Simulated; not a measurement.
Data:

```xyz
2
Lattice="0.0000 2.4539 2.4487 2.4539 0.0000 2.4487 2.4539 2.4539 0.0000" Properties=species:S:1:pos:R:3 pbc="T T T"
N      0.0000     0.0000     0.0000
Y      2.4539     2.4539     2.4487
```

No spin polarisation.

All numbers come from plane-wave PAW DFT at the PBE level (unnamed code 420 eV), no spin-orbit coupling, earlier PAW set. Γ-centred 12×12×12 mesh, Fermi–Dirac width 0.05 eV.

Q: Estimate the gap character.

A: Indirect, Γ → M.

Q: Estimate the band gap.

A: 0.20 eV.

Q: Predict the electron mass.

A: 1.3 mₑ along k, 0.11 mₑ across (at X).

Load acts through the strain it causes; cell and atoms are relaxed under it. Masses are band curvatures over ±0.01 Å⁻¹ around the edge. Along k means along the line from Γ to the band edge. Stability under load was not tested beyond the relaxation. The cell was made from YN in the rock salt structure (space group Fm-3m, No. 225) by this change: uniaxial stress, 0.5 GPa compression along z. A zero or small gap of YN can be the functional's error rather than a property of the material.
